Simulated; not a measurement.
Band offset of AlAs/CuBr (110) on AlAs by the potential line-up, from a (110) superlattice of 7 layers of AlAs and 7 of CuBr (both in the zinc blende type), in-plane lattice that of AlAs; the cell holds Al7As7Cu7Br7. Offsets are the edge of CuBr less that of AlAs.

These are PBE (plane waves to 420 eV, PAW) values and carry that method's errors. Scalar-relativistic, without spin–orbit coupling; PBE gaps are too small against experiment. Its k-point mesh 6×4×1, Fermi–Dirac width 0.01 eV.

| quantity (eV) | AlAs | CuBr |
|---|---|---|
| valence edge over the bulk's mean potential (PBE) | 1.049 | 3.644 |
| conduction edge over the same (PBE) | 2.552 | 4.070 |

In the superlattice the mean electrostatic potential energy in CuBr lies -2.226 eV against that in AlAs (PBE).

Q: Work out the offsets and the type of alignment.

A: Valence: 3.644 − (1.049) + (-2.226) = +0.369 eV. Conduction: 4.070 − (2.552) + (-2.226) = -0.708 eV. The junction is type I (straddling).
